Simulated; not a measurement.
Results of PBEsol (PAW) for AuSb₂ (Pa-3, No. 205, 12 atoms in the cell; start COD 9016730).

Numerical settings: plane-wave cutoff 520 eV, 8×8×8 k mesh, Fermi–Dirac smearing 0.05 eV, scalar-relativistic PAW data made under PBE.

Cell (relaxed at this level):

```cif
data_Au4Sb8
_chemical_formula_sum 'Au4 Sb8'
_space_group_name_H-M_alt 'P 1'
_space_group_IT_number 1
_cell_length_a 6.67434
_cell_length_b 6.67434
_cell_length_c 6.67434
_cell_angle_alpha 90.000
_cell_angle_beta 90.000
_cell_angle_gamma 90.000
loop_
_space_group_symop_operation_xyz
  'x, y, z'
loop_
_atom_site_label
_atom_site_type_symbol
_atom_site_fract_x
_atom_site_fract_y
_atom_site_fract_z
_atom_site_occupancy
Au1 Au 0.00000 0.50000 0.50000 1
Au2 Au 0.50000 0.50000 0.00000 1
Au3 Au 0.50000 0.00000 0.50000 1
Au4 Au 0.00000 0.00000 0.00000 1
Sb1 Sb 0.37509 0.12491 0.87509 1
Sb2 Sb 0.62491 0.87509 0.12491 1
Sb3 Sb 0.12491 0.87509 0.37509 1
Sb4 Sb 0.87509 0.12491 0.62491 1
Sb5 Sb 0.87509 0.37509 0.12491 1
Sb6 Sb 0.12491 0.62491 0.87509 1
Sb7 Sb 0.62491 0.62491 0.62491 1
Sb8 Sb 0.37509 0.37509 0.37509 1
```

Task: Predict the bulk modulus B0.

Result: 
- bulk modulus B0 = 86.5 GPa

The run finds no gap.

Note: the bulk modulus is −V dP/dV from two relaxed cells at ±2 % in volume; the relaxation could not lower the start's symmetry, so the cell can be a saddle point above a distorted one.

Spin–orbit coupling is not included; it can shift volumes and moduli.

Static lattice: no zero-point or thermal effects.

Cost on a shared machine: roughly 14 core-minutes for relaxing the cell, without the two cells at ±2 % in volume.

The program is an electronic-structure code.
